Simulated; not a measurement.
Base system: YN in the rock salt structure (space group Fm-3m, No. 225).

```yaml
crystal:
  lattice:
    - [0.00000, 2.40990, 2.40990]
    - [2.40990, 0.00000, 2.40990]
    - [2.40990, 2.40990, 0.00000]
  atoms:
    - { symbol: Y, position: [0.00000, 0.00000, 0.00000] }
    - { symbol: N, position: [0.50000, 0.50000, 0.50000] }
```

Cartesian axes are those of the cell as printed.

All numbers come from LDA (PAW; 420 eV plane waves; without spin-orbit coupling).

Strains are applied to the cell and any free atomic positions relax.

One change was made to it. Results:

The energy is nearly the same; the pressure (mean of the normal stresses, compression positive) is still 0.0 GPa.

Q: What was done to the base?
(A) tensor shear ε_xy = +0.29 %
(B) tensor shear ε_xy = +1.14 %
(C) tensor shear ε_xy = +1.43 %
(D) tensor shear ε_xy = +0.86 %
(E) tensor shear ε_xy = +1.71 %

A: A, tensor shear ε_xy = +0.29 %. For comparison, the energy relative to the base in the other runs: tensor shear ε_xy = +1.43 % gives +4.6 meV/atom; tensor shear ε_xy = +1.71 % gives +6.6 meV/atom; tensor shear ε_xy = +1.14 % gives +2.9 meV/atom; tensor shear ε_xy = +0.86 % gives +1.7 meV/atom.

A case with no gap was solved on a k-mesh chosen for an insulator, which is coarse for it. No phonon test of stability was made. All final runs are without spin polarisation.
